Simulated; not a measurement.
A calculation on GaAsO4 (P3₁21, No. 152) returned lattice constant a 5.087 Å, lattice parameter c 11.496 Å, cohesive energy 4.30 eV/atom, band gap 5.44 eV.

Question: Which level of theory produced these numbers?
A) PBE0
B) HSE06
C) PBEsol
D) r²SCAN

Answer: B, HSE06

The others give: r²SCAN 4.999 Å, 11.439 Å, 4.50 eV/atom, 4.14 eV; PBEsol 5.006 Å, 11.468 Å, 4.87 eV/atom, 3.31 eV; PBE0 5.084 Å, 11.492 Å, 4.29 eV/atom, 6.20 eV.

Unless a cell is named, each level is at its own relaxed cell (HSE06 14.31, PBE0 14.29, PBEsol 13.83, r²SCAN 13.75 Å³/atom).

Levels without +SOC have no spin–orbit coupling; where heavier elements are present it shifts gaps, mostly down, and can invert bands. Density-functional gaps are differences of (generalised) Kohn–Sham levels.

Caveats: the relaxation could not lower the start's symmetry, so the cell can be a saddle point above a distorted one (r²SCAN, PBEsol, PBE0, HSE06). The program's density-functional and Hartree–Fock values are scalar-relativistic unless marked +SOC, with PAW data made under PBE.
